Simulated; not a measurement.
**A self-consistent single point of SnO2 (Cmm2, 6 atoms in the cell) with the unnamed code**

Method of the run: PBE, PAW files (plane waves; the unnamed code).

The input file:

Unnamed-code input:
```yaml
# SnO2
crystal:
  lattice:
    - [4.72578000, 0.00000000, 0.00000000]
    - [0.00000000, 4.72578000, 0.00000000]
    - [0.00000000, 0.00000000, 3.18043000]
  atoms:
    - { symbol: Sn, position_ang: [0.00000000, 0.00000000, 0.04999954] }
    - { symbol: Sn, position_ang: [2.36289000, 2.36289000, 1.59021500] }
    - { symbol: O, position_ang: [1.45081446, 1.45081446, 0.00000000] }
    - { symbol: O, position_ang: [3.81370446, 0.91207554, 1.59021500] }
    - { symbol: O, position_ang: [0.91207554, 3.81370446, 1.59021500] }
    - { symbol: O, position_ang: [3.27496554, 3.27496554, 0.00000000] }
basis:
  ecutwfc: 420.0
kpoints:
  mp_grid: { grid: [5, 5, 8] }
hamiltonian:
  xc: pbe
  pseudopotentials: { paw: { folder: ./paw }, kind: paw }
scf:
  occupations: { method: fermi_dirac, width: 0.01 }
output:
  forces: true
  eigenvalues: true
  stress: true
```

Output (repeated stretches shortened):

```
WARN dft: RAYON_NUM_THREADS=1 ignored (pool sized by the plan → 1); use --threads N
Pseudopotentials: kind: paw
Pseudopotential: Sn, paw, valence charge 14
Pseudopotential: O, paw, valence charge 6
Crystal: 6 atoms, lattice volume = 71.029 Å³
Basis set: ecut = 420 eV, 1411 PW (Γ), exchange–correlation on 64×64×48 points (8 copies of the dense FFT grid, shifted against one another)
Bands: 32, of which v1, the nominal top of the filled ones, is band 26 counted from 1 (25 counted from 0)
Symmetry: 4 space group operations
Space group: Cmm2 (ITA 35), of the structure as read, at distance tolerance 4.1e-5 Å
k-points: 45 of 200 (time reversal used)
Initial density: superposition of atomic densities (chi_scale 0.1, normalization cell, long waves kept (reshape's long-wave potential 0.00 eV rms))
Initial wavefunctions: pseudopotential atomic-orbital guess
Eigensolver: davidson
Functional: x = pbe(κ = 0.804, μ = 0.2195149727645171), c = pbe(β = 0.06672455060314922)
SCF iter   1: F=—  HF=-14318.822247 eV  |F-HF|=—  |Δ(HF+E_count)|=         —  Δρ=8.24e-2  dr2=3.84e0  ethr=3.10e-3  ⟨swp⟩=6.1  Hψ=6578  notcnv=0
all-band conjugate gradients solve this SCF's bands
preconditioner: auto → Resta (q_TF=auto, 2.590 Å⁻¹)
SCF iter   2: F=—  HF=-14317.992196 eV  |F-HF|=—  |Δ(HF+E_count)|=   8.30e-1  Δρ=3.74e-2  dr2=5.16e-1  ethr=3.10e-3  ⟨swp⟩=2.1  Hψ=2693  notcnv=0  defer=77
SCF iter   3: F=—  HF=-14317.945304 eV  |F-HF|=—  |Δ(HF+E_count)|=   4.69e-2  Δρ=1.39e-2  dr2=8.10e-2  ethr=9.93e-4  ⟨swp⟩=2.2  Hψ=1636  notcnv=0  defer=77
SCF iter   4: F=—  HF=-14317.955798 eV  |F-HF|=—  |Δ(HF+E_count)|=   1.05e-2  Δρ=1.75e-3  dr2=2.27e-3  ethr=1.56e-4  ⟨swp⟩=3.0  Hψ=2376  notcnv=0  defer=77
SCF iter   5: F=—  HF=-14317.957652 eV  |F-HF|=—  |Δ(HF+E_count)|=   1.85e-3  Δρ=6.49e-4  dr2=2.23e-4  ethr=4.37e-6  ⟨swp⟩=2.0  Hψ=2570  notcnv=0  defer=77
SCF iter   6: F=—  HF=-14317.957911 eV  |F-HF|=—  |Δ(HF+E_count)|=   2.59e-4  Δρ=7.88e-5  dr2=3.99e-6  ethr=4.29e-7  ⟨swp⟩=2.0  Hψ=2296  notcnv=0  defer=77
SCF iter   7: F=—  HF=-14317.957831 eV  |F-HF|=—  |Δ(HF+E_count)|=   7.99e-5  Δρ=1.31e-5  dr2=1.22e-7  ethr=7.67e-9  ⟨swp⟩=2.2  Hψ=2281  notcnv=0  defer=77
SCF iter   8: F=-14317.957831 eV  HF=-14317.957831 eV  |F-HF|=6.98e-9  |Δ(HF+E_count)|=   1.46e-7  Δρ=2.62e-6  dr2=5.43e-9  ethr=1.92e-10  ⟨swp⟩=11.2  Hψ=6870  notcnv=0
SCF 1 converged in 8 iterations: F = -14317.957831 eV  dr2 = 5.43e-9
SCF converged after 8 iterations
Free energy (F): -14317.957831 eV
Harris-Foulkes:  -14317.957831 eV  (|F-HF|=6.98e-9)
Internal energy: -14317.957831 eV  (E = F + TS)
E sigma→0 (E₀):  -14317.957831 eV
Fermi energy:    10.349362 eV
--- Per-component energies (eV) ---
  E_band       = -106.725655
  E_kinetic    = 1021.782984
  E_local      = -3152.303458  (includes V_loc(G=0)·N_el)
  E_nonlocal   = 502.077683
  E_hartree    = 1441.320804
  E_xc         = -536.943988
  E_vxc        = -525.465485  (∫ρ·V_xc dr)
  E_paw        = -9401.292979  (= ΣΔE_a)
  E_vpaw       = -835.462776  (= ΣTr[D̂ρ^β])
  E_aug_tail   = 0.003938  (compensation charges beyond the density's cutoff)
  E_ewald      = -4192.602816
  E_smearing   = -0.000000  (= −TS)
  E_closure    = 0.000000  (closes the sum)
  Σ components = -14317.957831   (vs F -14317.957831, Δ=0.00e0)
--- Forces (eV/Å), atoms counted from 1 ---
  atom   1  Sn     0.00000000     0.00000000    -1.12621734
  atom   2  Sn     0.00000000    -0.00000000     0.01135176
  atom   3  O     -0.20296715    -0.20296715     0.01139568
  atom   4  O     -0.24390525     0.24390525     0.54603942
  atom   5  O      0.24390525    -0.24390525     0.54603942
  atom   6  O      0.20296715     0.20296715     0.01139568
  max |Σ_I F_I| component: 4.62e-6 eV/Å
--- Stress (GPa, compression-positive) ---
       11.761582      -0.211801      -0.000000
       -0.211801      11.761582      -0.000000
       -0.000000      -0.000000      15.136972
  P = ⅓ Tr σ = 12.8867 GPa (128.867 kbar)
  The stress holds the Pulay correction. Without it, at fixed plane waves, as pw.x and ABINIT print it: P = 12.5211 GPa
--- Band table (eV; the first three rows and the last of 45) ---
  k-point 0: bands = ["-11.4478", "-10.6616", "-10.3606", "-10.3576", "-10.3383", "-10.2505", "-10.2086", "-10.1163", "-10.0843", "-10.0839", "-9.2892", "-7.4386", "-7.4272", "-5.5936", "1.5627", "5.6006", "5.6029", "5.6966", "6.5447", "7.6156", [...]
  k-point 1: bands = ["-11.3706", "-10.5611", "-10.5162", "-10.4989", "-10.3317", "-10.2663", "-10.2020", "-10.1168", "-10.1055", "-10.1054", "-9.2125", "-7.1792", "-7.1704", "-5.7149", "1.5440", "5.5736", "5.7473", "5.7501", "6.6367", "6.6477", [...]
  k-point 2: bands = ["-11.1674", "-10.8357", "-10.8218", "-10.3965", "-10.2657", "-10.2521", "-10.1847", "-10.1464", "-10.1463", "-10.1194", "-8.9335", "-6.6143", "-6.6095", "-6.0964", "1.5539", "5.0316", "5.4162", "6.0924", "6.0967", "6.8469", [...]
  k-point 44: bands = ["-11.2836", "-11.1943", "-10.6872", "-10.5521", "-10.2048", "-10.2035", "-10.1355", "-10.1339", "-10.0858", "-10.0826", "-7.5760", "-7.3713", "-5.9490", "-5.8414", "1.6995", "1.8841", "4.6832", "4.6884", "5.9476", "7.1467", [...]
```

The run converged in 8 iterations.

The starting cell has typed, rounded lattice constants, without a prior relaxation at this level. Its lattice was rescaled by up to half a per cent. One atom was moved a little off its site on purpose. With a pressure of about 13 GPa the cell is away from its equilibrium volume at this level. Forces in this geometry exceed 1 eV/Å. The unnamed code's pressure includes its estimate of the finite-basis (Pulay) stress.
